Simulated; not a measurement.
Input:

End structure of the (111) surface of silicon (Cl on every top atom; a constructed slab, bottom: 1 F on 1 bottom sites):

```yaml
crystal:
  lattice:
    - [3.86787, 0.00000, 0.00000]
    - [-1.93394, 3.34968, 0.00000]
    - [0.00000, 0.00000, 33.50000]
  atoms:
    - { symbol: Si, position: [0.00000, 0.00000, 0.34009] }
    - { symbol: Si, position: [0.33333, 0.66667, 0.36366] }
    - { symbol: Si, position: [0.33333, 0.66667, 0.43428] }
    - { symbol: Si, position: [0.66667, 0.33333, 0.45775] }
    - { symbol: Si, position: [0.66667, 0.33333, 0.52837] }
    - { symbol: Si, position: [0.00000, 0.00000, 0.55189] }
    - { symbol: Si, position: [0.00000, 0.00000, 0.62263] }
    - { symbol: Si, position: [0.33333, 0.66667, 0.64562] }
    - { symbol: F, position: [0.00000, 0.00000, 0.29177] }
    - { symbol: Cl, position: [0.33333, 0.66667, 0.70760] }
```

Model: 10-atom slab, ClFSi8, 14.1 Å thick at the start with caps and adatoms, 6x6x1 mesh, Fermi-Dirac 0.025 eV, dipole correction, 2 atoms held, the rest relaxed; symmetry of the start imposed; no spin, no spin-orbit, no U.

Task: Give the highest filled level below the top vacuum level at the level PBE run with an electronic-structure code.

Result: 5.67 eV

Task: Estimate the gap of the slab on its k-mesh that PBE returns for this input.

Result: 0.82 eV
